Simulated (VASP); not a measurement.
**BaZrO3: transverse stress against strain**

BaZrO3 (cubic perovskite, Pm-3m, 15.208 Å³/atom and stress up to 0.21 GPa in the relaxed cell, cube axes along x, y and z) under an equal strain ε along x and y, with z held. PBE in VASP (plane waves, PAW), 600 eV, 8×8×8 Γ-centred mesh, Gaussian smearing 0.05 eV; ions are relaxed, or left where forces stay under 0.02 eV/Å, within the symmetry of each cell. Stress is positive for a compressed cell.

Here s stands for strain and y for stress zz.

```
strain (%)  stress zz (GPa)
----------  ---------------
-1.50                  2.30
-1.00                  1.43
-0.50                  0.59
0.00                  -0.21
0.50                  -0.99
1.50                  -2.45
3.00                      ?
```

Task: Fit y against s with a straight line, and predict the withheld value at s = 3.00.

Result: Means: s -0.16667, y 0.112. About the means, the sum of products is -9.2333 and the sum of squares of s is 5.8333; the slope is their ratio. Least squares gives y = -0.152 - 1.5829·s. Residuals (row less fit): 0.078, -0.001, -0.049, -0.058, -0.047, 0.076; standard error 0.070 (degrees of freedom: 4). The slope gives the elastic constant 2C12 = 158 ± 3 GPa (± standard error of the fit, which holds the terms cut off). At the withheld row, y = -0.152 - 1.5829 × 3.0 = -4.901 GPa. The calculation gives -4.43 GPa, 0.471 GPa above the prediction (7.0 % of the range of y in the table). The row lies outside the fitted rows, so this is an extrapolation. From the scatter of the fitted rows alone, a prediction at this place has a standard error of 0.120 GPa, so the miss is 3.9 times that.

A polynomial of degree 2 through the 11 other runs of the series gives -4.42 there, so most of the miss is curvature that the fit leaves out. The primitive cell can neither tilt nor turn polar against its symmetry, as such crystals can under strain. Rows are the converged runs of the series near zero and its far end, less any whose ions stayed unrelaxed beside relaxed ones; series whose fitted rows scatter by over a few per cent of the range, as at a crossing or softening among them, aren't shown in this form. Most that stay on the fit to the last digits aren't either.
